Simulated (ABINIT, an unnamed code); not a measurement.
An unnamed-code input for a self-consistent single point of Mo₃Os (Pm-3n, 8 atoms in the cell) (DFT, LDA (PW92), plane waves, PAW files made with PBE):

Unnamed-code input:
```yaml
crystal:
  lattice:
    - [4.976290, 0.000000, 0.000000]
    - [0.000000, 4.976290, 0.000000]
    - [0.000000, 0.000000, 4.976290]
  atoms:
    - { symbol: Mo, position_ang: [1.244072, 0.000000, 2.488145] }
    - { symbol: Mo, position_ang: [3.732217, 0.000000, 2.488145] }
    - { symbol: Mo, position_ang: [2.488145, 3.732217, 0.000000] }
    - { symbol: Mo, position_ang: [2.488145, 1.244072, 0.000000] }
    - { symbol: Mo, position_ang: [0.000000, 2.488145, 3.732217] }
    - { symbol: Mo, position_ang: [0.000000, 2.488145, 1.244072] }
    - { symbol: Os, position_ang: [0.000000, 0.000000, 0.000000] }
    - { symbol: Os, position_ang: [2.488145, 2.488145, 2.488145] }
basis:
  ecutwfc: 420.0
kpoints:
  mp_grid: { grid: [5, 5, 5] }
hamiltonian:
  xc: lda
  pseudopotentials: { paw: { folder: ./paw }, kind: paw }
scf:
  occupations: { method: gaussian, width: 0.2 }
output:
  forces: true
  eigenvalues: true
  stress: true
```

### Question
Give the ABINIT input for the same structure, mesh, smearing and functional.

### Answer
One input that does it (others would too):

```
# Mo3Os, JTH v2.0 LDA PAW
pp_dirpath "./"
pseudos "Mo.LDA_PW-JTH.xml, Os.LDA_PW-JTH.xml"
acell 3*1.0
rprim
         9.4038252167    0.0000000000    0.0000000000
         0.0000000000    9.4038252167    0.0000000000
         0.0000000000    0.0000000000    9.4038252167
natom 8
ntypat 2
znucl 42 76
typat 1 1 1 1 1 1 2 2
xcart
         2.3509563042    0.0000000000    4.7019126084
         7.0528689125    0.0000000000    4.7019126084
         4.7019126084    7.0528689125    0.0000000000
         4.7019126084    2.3509563042    0.0000000000
         0.0000000000    4.7019126084    7.0528689125
         0.0000000000    4.7019126084    2.3509563042
         0.0000000000    0.0000000000    0.0000000000
         4.7019126084    4.7019126084    4.7019126084
ecut 544 eV
pawecutdg 1088 eV
pawxcdev 0
occopt 7
tsmear 0.2 eV
nband 63
kptopt 1
ngkpt 5 5 5
nshiftk 1
shiftk 0 0 0
nstep 100
tolvrs 1.0e-11
prtwf 0
prtden 0
enunit 2
```

Basis settings and potentials, where a program has them, do not carry over. This input uses DFT, LDA (PW92), plane waves, PAW (JTH v2.0 LDA PAW). LDA parametrisations can differ slightly between programs. Both were run: pressure -10.73 GPa in the unnamed code and -10.68 in ABINIT. The unnamed code's pressure is the one without its finite-basis correction.

On the unnamed code: the starting cell comes from a database of computed structures (which also holds hypothetical and non-ambient phases and stackings), without a prior relaxation at this level. Spin polarisation is off. With a pressure of about -11 GPa the cell is away from its equilibrium volume at this level.

On ABINIT: the starting cell comes from a database of computed structures (which also holds hypothetical and non-ambient phases and stackings), without a prior relaxation at this level. Spin polarisation is off. With a pressure of about -11 GPa the cell is away from its equilibrium volume at this level.
